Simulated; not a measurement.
Take Cu in the fcc (Cu type) structure (space group Fm-3m, No. 225; a = 3.5638 Å) as the base.

The other end (x = 1) is Au in the fcc (Cu type) structure (space group Fm-3m, No. 225): 17.02 Å³/atom, gap zero.

Method: Kohn–Sham DFT with the PBEsol functional, run with PAW and 420 eV plane waves, no spin-orbit coupling.

For the base:

The volume per atom is 11.32 Å³.

The change: a fraction x = 0.5 of the Cu sites is given to Au, ordered in a cell of 2 atoms (starting symmetry R-3m) and fully relaxed.

Tabulated Pauling electronegativity and covalent radius: Cu 1.90, 1.32 Å; Au 2.54, 1.36 Å.

Starting cell:

```
CELL_PARAMETERS angstrom
     -1.92059     1.92059     0.00000
     -1.92059     0.00000    -1.92059
     -3.84119    -1.92059     1.92059
ATOMIC_POSITIONS crystal
  Au 0.00000 0.00000 0.00000
  Cu 0.50000 0.50000 0.50000
```

Task: Estimate the effect on the mixing energy and volume per atom.

Result: The mixing energy is +0.03 eV/atom (to 0.01 eV only: unlike meshes or grids); the volume per atom goes up by 3.188 Å³ to 14.50 Å³.

These are small ordered cells, not random alloys; other orderings at the same x differ. Whether these cells are dynamically stable was not tested. The final runs are not spin-polarised.
